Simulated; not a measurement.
Amorphous Si30N40H6, 76 atoms at 2.85 g/cm³, one PBE-relaxed geometry, zone centre. Methods: PBE, scalar-relativistic without spin-orbit coupling; r2SCAN, scalar-relativistic without spin-orbit coupling; HSE06, scalar-relativistic without spin-orbit coupling. Plane waves to 420 eV (r2SCAN 500 eV); exact exchange is cut at the cell's faces. The usual formal charges leave 6 electrons over, so the level spacing at the Fermi energy parts defect or band states and needn't be the band gap. At PBE the levels at the filled edge of the gap are localised (band-tail or defect states), and the nearest spread-out levels lie 2.5 eV apart at the zone centre. The higher rungs were started with moments on some atoms, which died out.

The cell was made by melting and quenching with the CHGNet potential and then relaxed with DFT. N atoms were pushed apart under 1.9 Å during the dynamics, to hinder bonds among them. The hot cell started wider than the set density and was brought back towards it in steps. It is the lowest in DFT energy of 2 quenches. It is a model cell: composition and starting density were chosen by hand, and all elements were melted together. No dispersion term was used. Its density started from a set value of 2.85 and ended at 2.85 g/cm³. The simulated quench (nominally 500 K/ps over its main leg) is rapid and tends to freeze in more defects than a deposited or slowly cooled glass has. Values belong to this one cell and scatter from quench to quench. The volume was held where the preparation left it, at a PBE pressure of -0.4 GPa (tension). Stress components on the final sampling reach 7.1 GPa.

The relaxation ran on the zone centre alone. At PBE the level spacing at the Fermi energy is 2.13 eV on a 2×2×2 Γ-centred mesh, and the spacing at the zone centre alone 2.22 eV.

What zone-centre spacing does r2SCAN give, roughly?

2.59 eV (+0.37 eV against PBE).

What zone-centre spacing does HSE06 give, roughly?

3.27 eV (+1.05 eV against PBE).

The highest filled and the lowest empty state spread over these numbers of atoms (participation numbers): PBE: 9.7 and 15.3; r2SCAN: 9.1 and 15.2; HSE06: 8.6 and 15.2.
